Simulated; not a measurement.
**Pressure series in CaF2**

Consider CaF2 in the fluorite structure (space group Fm-3m, No. 225; a = 5.4204 Å).

Cell and atoms are relaxed at each pressure.

The values are results of plane-wave PAW DFT at the PBEsol level (unnamed code 420 eV), no spin-orbit coupling, earlier PAW set, not measurements.

Notes on the quantities. band gap: an upper bound: an edge found on the path is not a true extremum; the base alone.

```tsv
case	volume per atom	band gap
base	13.27 Å³	7.25 eV
pressure −2 GPa	13.60 Å³	7.10 eV
pressure −1 GPa	13.43 Å³	7.18 eV
pressure 3 GPa	12.85 Å³	7.44 eV
pressure 7 GPa	12.38 Å³	7.66 eV
pressure 15 GPa	11.66 Å³	8.04 eV
pressure 30 GPa	10.72 Å³	8.60 eV
pressure 50 GPa	9.88 Å³	8.80 eV
pressure 75 GPa	9.15 Å³	8.97 eV
pressure 100 GPa	8.61 Å³	9.10 eV
```

Load acts through the strain it causes; cell and atoms are relaxed under it. No phonon test of stability was made. No other phases were tried under pressure.
